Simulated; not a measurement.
# GaAs: response to strain

Take GaAs in the zinc blende structure (space group F-43m, No. 216; a = 5.746 Å) as the base. Axes: x, y, z lie along the cube axes.

Strains are applied to the cell and any free atomic positions relax; under biaxial strain the out-of-plane vector relaxes too.

The values are results of PBE (plane waves to 420 eV, PAW, scalar-relativistic without spin-orbit coupling), not measurements.

Candidates:
(a) biaxial strain +0.83 %, plane normal [111], relaxed out of plane
(b) biaxial strain −0.83 %, plane normal [111], relaxed out of plane
(c) biaxial strain −2.50 %, plane normal [111], relaxed out of plane

Notes on the quantities. in-plane stress: mean in-plane stress (compression positive).

### Question
Order them by in-plane stress, highest first.

### Answer
(c) biaxial strain −2.50 %, plane normal [111], relaxed out of plane (+4.0 GPa), (b) biaxial strain −0.83 %, plane normal [111], relaxed out of plane (+1.2 GPa), (a) biaxial strain +0.83 %, plane normal [111], relaxed out of plane (-1.1 GPa)

Stability against distortions was not tested.

The program is a quantum-chemistry and plane-wave code.
